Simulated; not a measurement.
Consider FeS₂ (space group Pnnm, No. 58; a = 4.3675 Å, b = 5.3331 Å, c = 3.3444 Å; non-magnetic). Axes: x, y, z lie along a, b, c of the conventional cell.

The values are results of PBEsol (PAW; 420 eV plane waves; Γ-centred 8 × 6 × 10 k-mesh, which limits how finely band edges are located; no spin-orbit coupling), not measurements.

Base values:

| Property | Value |
|---|---|
| Gap character | indirect, k = (3/8, 0, 0) in the run's primitive reciprocal basis → T |
| Band gap | 0.92 eV |
| Smallest direct gap | 1.23 eV |

It is then changed as follows: uniaxial stress, 8 GPa tension along z, with the cell and atoms free to relax against it.

Q: Predict the new gap character.

A: The gap character goes from indirect, k = (3/8, 0, 0) in the run's primitive reciprocal basis → T to indirect, k = (1/4, 0, 0.200) in the run's primitive reciprocal basis → T.

Q: Predict the new band gap.

A: The band gap rises by 0.06 eV to 0.98 eV.

Q: What does the calculation give for the energy relative to the base after the change?

A: The energy goes up by 9.3 meV/atom.

Load acts through the strain it causes; cell and atoms are relaxed under it. Beyond what the load breaks, stability against distortions was not tested. Starting moments died away, wholly or in part, for the base; another magnetic solution may exist. All final runs are without spin polarisation.
